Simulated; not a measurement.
Input and output of a zone-centre phonon calculation for a (111) slab of Na (cut from a parent of space group no. 229; 6 atoms in the cell).

Computed with PBE, PAW files (plane waves).

```xyz
6
Lattice="5.9511 0.0000 0.0000 2.9755 5.1538 0.0000 0.0000 0.0000 22.0738" Properties=species:S:1:pos:R:3 pbc="T T T"
Na     7.7443     3.3105     9.2068
Na     4.7800     1.4992     8.0226
Na     4.7706     1.5895    11.6428
Na     4.7513     4.9975    10.4574
Na     4.7793     4.9551    14.0820
Na     7.6907     3.2326    12.8097
```

Reference input (self-consistent single point, DFT, PBE, plane waves, PAW files): basis.ecutwfc = 420 eV; kpoints.mp_grid.grid = 4 4 1; hamiltonian.xc = pbe; hamiltonian.pseudopotentials = {kind: paw} (the program's default PAW files); scf.occupations.method = gaussian; scf.occupations.width = 0.05 eV. This run's input differs from it in these lines:

Input:
```diff
@@ -14,3 +14,3 @@
 basis:
-  ecutwfc: 420.0
+  ecutwfc: 295.0
 kpoints:
@@ -22,6 +22,4 @@
   occupations: { method: gaussian, width: 0.05 }
-output:
-  forces: true
-  eigenvalues: true
-  stress: true
+phonons:
+  method: dfpt
```

Log, with long lists cut:

```
SCF iter   1: F=—  HF=-8917.761860 eV  |F-HF|=—  |Δ(HF+E_count)|=         —  Δρ=4.55e-3  dr2=1.78e0  ethr=3.10e-3  ⟨swp⟩=11.4  Hψ=1894  notcnv=0
all-band conjugate gradients solve this SCF's bands
preconditioner: auto → LDOS
SCF iter   2: F=—  HF=-8917.299764 eV  |F-HF|=—  |Δ(HF+E_count)|=   4.62e-1  Δρ=2.57e-3  dr2=9.85e-2  ethr=3.10e-3  ⟨swp⟩=3.1  Hψ=489  notcnv=0  defer=11
   [... lines left out ...]
SCF iter  12: F=—  HF=-8917.309776 eV  |F-HF|=—  |Δ(HF+E_count)|=  3.06e-10  Δρ=6.67e-7  dr2=6.01e-9  ethr=3.40e-11  ⟨swp⟩=2.0  Hψ=592  notcnv=0  defer=11
SCF iter  13: F=—  HF=-8917.309776 eV  |F-HF|=—  |Δ(HF+E_count)|=   1.14e-9  Δρ=2.53e-7  dr2=1.13e-9  ethr=1.11e-11  ⟨swp⟩=2.0  Hψ=572  notcnv=0  defer=11
SCF iter  14: F=—  HF=-8917.309776 eV  |F-HF|=—  |Δ(HF+E_count)|=  1.98e-10  Δρ=7.48e-8  dr2=5.35e-11  ethr=2.09e-12  ⟨swp⟩=2.0  Hψ=472  notcnv=0  defer=11
SCF iter  15: F=-8917.309776 eV  HF=-8917.309776 eV  |F-HF|=0.00e0  |Δ(HF+E_count)|=  5.09e-11  Δρ=2.01e-8  dr2=8.26e-12  ethr=1.00e-12  ⟨swp⟩=16.4  Hψ=1825  notcnv=0
SCF 1 converged in 15 iterations: F = -8917.309776 eV  dr2 = 8.26e-12
DFPT response loops at q = (0, 0, 0) (fractional): preconditioner auto → none (partly filled bands, converged f_vac=0.584); β = 0.50; Anderson in place of MSR1
phonon interpolation: 6 periodic images of 4 blocks of the force constants (a block to an ordered pair of atoms and a translation) lie up to 5.02e-3 Å farther …
Free energy (F): -8917.309776 eV
Internal energy: -8917.294127 eV  (E = F + TS)
E sigma→0 (E₀):  -8917.301952 eV
Entropy (-TS):   -0.015649 eV (-2.608 meV/atom)
Fermi energy:    -1.208318 eV
--- Phonons (Γ-DFPT): 18 representative perturbations + reference (Σ response iterations 161) ---
  ASR residual: 4.745e-5 → 0.000e0 eV/Å²; symmetrization residual: 1.108e-5 eV/Å²
  ASR residual per site (eV/Å²): 3.75e-5 2.71e-5 2.90e-5 2.16e-5 3.55e-5 4.74e-5
  Γ frequencies (cm⁻¹): 0.00 0.00 0.00 25.98 27.37 41.78 61.33 67.85 70.39 80.40 84.59 88.23 92.03 97.74 101.89 103.89 113.62 117.10
  non-analytic LO–TO correction: not included (Born effective charges unavailable; polar crystals: no LO–TO splitting at Γ)
```

The run converged in 15 iterations. 

Summary of the result:
- Free energy E − TS (on the zero of these files) = -8917.3098 eV
- Fermi level (on the code's own zero) = -1.21 eV
- Zone-centre frequencies (cm⁻¹; negative means imaginary) = 0, 0, 0, 26, 27, 42, 61, 68, 70, 80, 85, 88, 92, 98, 102, 104, 114, 117

The starting cell comes from a database of computed structures (which also holds hypothetical and non-ambient phases and stackings), without a prior relaxation at this level. The slab is cut from that crystal, and its faces are unrelaxed. Its atoms were displaced at random. The cutoff lies below the one recommended for these files.

Cost on one core of a shared machine: roughly 6 min.
